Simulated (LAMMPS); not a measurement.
One dislocation with several potentials (radii follow their cost): a straight 1/2<110> 60° mixed dislocation in Si (diamond structure), in a cylinder whose rim holds the anisotropic elastic field, partials started 4 glide steps apart, in the glide set. K is the elastic energy factor, and the core energy is taken at a radius of one Burgers vector.

The levels:
- MEAM AlSiMgCuFe.meam: classical force field (static), pair style meam, file AlSiMgCuFe.meam (LAMMPS); Jelinek, Groh, Horstemeyer, Houze, Kim, Wagner, Moitra and Baskes, Phys Rev B, 85, 245102 (2012)
- MEAM Si_1.meam.spline: classical force field (static), pair style meam/spline, file Si_1.meam.spline (LAMMPS); Lenosky, Sadigh, Alonso, Bulatov, de la Rubia, Kim, Voter and Kress, Modell Simul Mater Sci Eng, 8, 825 (2000)
- MEAM Si_2.meam.spline: classical force field (static), pair style meam/spline, file Si_2.meam.spline (LAMMPS); Du, Lenosky, Hennig, Goedecker, Wilkins, Phys Stat Sol, 248, 2050 (2011)
- MEAM library.meam-Si: classical force field (static), pair style meam, file library.meam (library.meam-Si) (LAMMPS); Baskes, Phys Rev B, 46, 2727-2742 (1992)
- Si.edip: classical force field (static), pair style edip, file Si.edip (LAMMPS); Justo, Bazant, Kaxiras, Bulatov and Yip, Phys Rev B, 58, 2539 (1998)
- Si.tersoff.mod: classical force field (static), pair style tersoff/mod, file Si.tersoff.mod (LAMMPS); Kumagai, Izumi, Hara and Sakai, Comp Mat Sci, 39, 457 (2007)
- SiCGe.tersoff-Si(D)-Ge: classical force field (static), pair style tersoff, file SiCGe.tersoff (SiCGe.tersoff-Si(D)-Ge) (LAMMPS); Tersoff, Phys Rev B, 39, 5566 (1989)
- SiC_1994.tersoff: classical force field (static), pair style tersoff, file SiC_1994.tersoff (LAMMPS); Tersoff, Phys Rev B, 49, 16349 (1994)
- SiC_Erhart-Albe.tersoff: classical force field (static), pair style tersoff, file SiC_Erhart-Albe.tersoff (LAMMPS); Erhart and Albe, Phys Rev B, 71, 035211 (2005)

```
potential                       K  core energy
-----------------------  --------  -----------
Si.edip                  78.9 GPa    0.60 eV/Å
MEAM AlSiMgCuFe.meam     78.1 GPa    0.64 eV/Å
MEAM Si_1.meam.spline    71.8 GPa    0.11 eV/Å
MEAM Si_2.meam.spline    60.1 GPa    0.34 eV/Å
MEAM library.meam-Si     76.1 GPa    0.79 eV/Å
Si.tersoff.mod           79.1 GPa    0.41 eV/Å
SiCGe.tersoff-Si(D)-Ge   66.1 GPa    0.69 eV/Å
SiC_1994.tersoff         66.1 GPa    0.69 eV/Å
SiC_Erhart-Albe.tersoff  71.9 GPa    0.72 eV/Å
```

Caution: potentials that reach first neighbours alone give the stacking fault next to no energy, so partial spacings and core energies hang on the start.

Caution: the core energies don't all belong to the same core structure. With MEAM Si_2.meam.spline the relaxed core is compact, with no spread along the glide direction, while with Si.edip, MEAM AlSiMgCuFe.meam, MEAM library.meam-Si, SiCGe.tersoff-Si(D)-Ge and SiC_Erhart-Albe.tersoff it stays spread over about 15 Å.

Caution: a line period of one Burgers vector keeps the cores from the reconstructions that double the period.

Caution: the potential MEAM library.meam-Si is a first-neighbour MEAM set with a 4 Å cutoff, used here without a parameter file and away from the static properties it was fitted to.
